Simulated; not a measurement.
```xyz
40
Lattice="4.0264 0.0000 0.0000 0.0000 4.0264 0.0000 0.0000 0.0000 32.9649" Properties=species:S:1:pos:R:3 pbc="T T T"
Sr     0.0000     0.0000     1.9731
O      2.0132     2.0132     2.0906
Sn     2.0132     2.0132     4.1418
O      2.0132     0.0000     4.2321
O      0.0000     2.0132     4.2321
Sr     0.0000     0.0000     6.2028
O      2.0132     2.0132     6.2435
Sn     2.0132     2.0132     8.3158
O      2.0132     0.0000     8.3158
O      0.0000     2.0132     8.3158
Sr     0.0000     0.0000    10.4289
O      2.0132     2.0132    10.3882
Sn     2.0132     2.0132    12.4899
O      2.0132     0.0000    12.3996
O      0.0000     2.0132    12.3996
Sr     0.0000     0.0000    14.6585
O      2.0132     2.0132    14.5410
Sn     2.0132     2.0132    16.6884
O      2.0132     0.0000    16.4864
O      0.0000     2.0132    16.4864
K      0.0000     0.0000    18.7016
O      2.0132     2.0132    18.7946
Nb     2.0132     2.0132    20.7418
O      2.0132     0.0000    20.7893
O      0.0000     2.0132    20.7893
K      0.0000     0.0000    22.7801
O      2.0132     2.0132    22.7978
Nb     2.0132     2.0132    24.7983
O      2.0132     0.0000    24.7983
O      0.0000     2.0132    24.7983
K      0.0000     0.0000    26.8165
O      2.0132     2.0132    26.7988
Nb     2.0132     2.0132    28.8548
O      2.0132     0.0000    28.8073
O      0.0000     2.0132    28.8073
K      0.0000     0.0000    30.8950
O      2.0132     2.0132    30.8020
Sn     2.0132     2.0132    -0.0567
O      2.0132     0.0000     0.1452
O      0.0000     2.0132     0.1452
```

The numbers are results of PBE (plane waves to 420 eV, PAW), not measurements. No spin–orbit coupling; the runs are not spin-polarised. Its k-point mesh 9×9×1, Fermi–Dirac width 0.05 eV.

Question: This cell holds two materials in layers. Name them, and give its gap.

Answer: A (001) superlattice of 4 unit cells of SrSnO3 and 4 of KNbO3 (both in the cubic perovskite type), in-plane lattice that of KNbO3; the last plane of KNbO3 is replaced by that of SrSnO3, so both interfaces are alike; the cell holds Sr4O24Sn5K4Nb3 (SrSnO3 and KNbO3 held in this type, which need not be the stable form; untilted and non-polar, as the cell's symmetry holds it, where a distortion can lie lower).
strain of bulk SrSnO3 held on this lattice, in plane and along the normal: -1.96 %, then +1.14 %
PBE gap of the superlattice by band count: none; the swapped plane puts Sn in place of one Nb, which leaves the cell one electron short of filled bands, so that it is a hole-doped metal in this run without spin polarisation
band offsets: not given, since the middle of a layer isn't like its bulk (the averaged potential bends, or planes rumple or pair)
